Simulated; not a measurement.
For V2O5 (C2/m, No. 12; start mp-720166), LDA (plane waves, PAW) gives:

- equilibrium volume per atom: 11.23 Å³/atom
- enthalpy of formation: -2.421 eV/atom

Q: What does PBEsol (plane waves, PAW) give for the same quantities?

A: 
- equilibrium volume per atom: 13.51 Å³/atom (increases by 20 %)
- formation enthalpy: -2.189 eV/atom (moves by +0.232 eV/atom)

Changes are worked out from the printed values.

Unless a cell is named, each level is at its own relaxed cell (LDA 11.23, PBEsol 13.51 Å³/atom).

The crystal itself was run without spin with LDA, PBEsol.

Caveats: the relaxation could not lower the start's symmetry, so the cell can be a saddle point above a distorted one (LDA, PBEsol). The program's density-functional and Hartree–Fock values are scalar-relativistic unless marked +SOC, with PAW data made under PBE.

A start named mp-… is a Materials Project structure, which can be a computed phase never made.
